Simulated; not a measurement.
```yaml
crystal:
  lattice:
    - [-5.75970, 5.73685, 5.74680]
    - [5.76203, -5.73748, 5.74977]
    - [5.76052, 5.73830, -5.74744]
  atoms:
    - { symbol: Al, position: [0.99742, 0.24875, 0.74713] }
    - { symbol: Al, position: [0.99871, 0.49418, 0.49678] }
    - { symbol: Al, position: [0.00080, 0.74991, 0.25246] }
    - { symbol: Al, position: [0.24784, 0.00095, 0.75127] }
    - { symbol: Al, position: [0.99464, 0.99901, 0.99503] }
    - { symbol: Al, position: [0.25522, 0.25251, 0.50629] }
    - { symbol: Al, position: [0.25172, 0.50450, 0.25327] }
    - { symbol: Al, position: [0.50768, 0.75002, 0.75620] }
    - { symbol: Ge, position: [0.24682, 0.74940, 0.99809] }
    - { symbol: Al, position: [0.49845, 0.00017, 0.50576] }
    - { symbol: Ge, position: [0.49799, 0.25074, 0.24756] }
    - { symbol: Al, position: [0.74174, 0.49376, 0.74686] }
    - { symbol: Al, position: [0.50424, 0.50759, 0.99855] }
    - { symbol: Al, position: [0.74831, 0.75113, 0.49915] }
    - { symbol: Al, position: [0.75528, 0.99980, 0.24421] }
    - { symbol: Al, position: [0.75401, 0.24761, 0.00227] }
    - { symbol: As, position: [0.25061, 0.50028, 0.00136] }
    - { symbol: As, position: [0.24898, 0.74945, 0.74794] }
    - { symbol: As, position: [0.24832, 0.99803, 0.50045] }
    - { symbol: As, position: [0.50071, 0.25462, 0.99999] }
    - { symbol: As, position: [0.24693, 0.24759, 0.24709] }
    - { symbol: Ge, position: [0.49895, 0.49873, 0.74867] }
    - { symbol: As, position: [0.49918, 0.75053, 0.50058] }
    - { symbol: Ge, position: [0.75050, 0.00142, 0.99936] }
    - { symbol: As, position: [0.50256, 0.00017, 0.25340] }
    - { symbol: As, position: [0.75090, 0.25031, 0.75022] }
    - { symbol: As, position: [0.75155, 0.49952, 0.49990] }
    - { symbol: As, position: [0.99774, 0.74839, 0.99725] }
    - { symbol: As, position: [0.75125, 0.75158, 0.25348] }
    - { symbol: As, position: [0.00027, 0.00006, 0.74888] }
    - { symbol: As, position: [0.99925, 0.24742, 0.49928] }
    - { symbol: As, position: [0.00142, 0.50187, 0.25128] }
```

The mixing enthalpy is taken against the end members in the zinc blende type, relaxed in the same cell and mesh.

Method: PBE (plane waves to 420 eV, PAW). Spin–orbit coupling is left out; PBE gaps are too small against experiment. Its k-point mesh 3×3×3, Fermi–Dirac width 0.01 eV.

Problem. Give the composition and order of this alloy cell, and its volume, bond lengths, mixing enthalpy and gap.

Solution. A 32-atom cell of (Al,Ge)(As,Ge) started in the zinc blende structure, site fractions Al 0.875, Ge 0.125, As 0.875, Ge 0.125, short-range order -0.05 among the nearest mixed sites of the first mixed sublattice (0 is random, a negative value favours unlike neighbours), space group P1 at the end.
The volume per atom comes out as 23.75 Å³ and the Al–As bonds (within 1.22 times the sum of covalent radii) comes out as 2.496 Å on average, from 2.454 to 2.549 (48). The Al–Ge bonds (within 1.22 times the sum of covalent radii) is 2.441 Å on average, from 2.428 to 2.453 (8) and the As–Ge bonds (within 1.22 times the sum of covalent radii) comes out as 2.502 Å on average, from 2.474 to 2.530 (8). The mixing enthalpy per site of the first mixed sublattice is 177 meV and the departure of the mean lattice parameter from Vegard's line is +0.3 %. The PBE gap over the mesh and listed points off it is 0.45 eV.
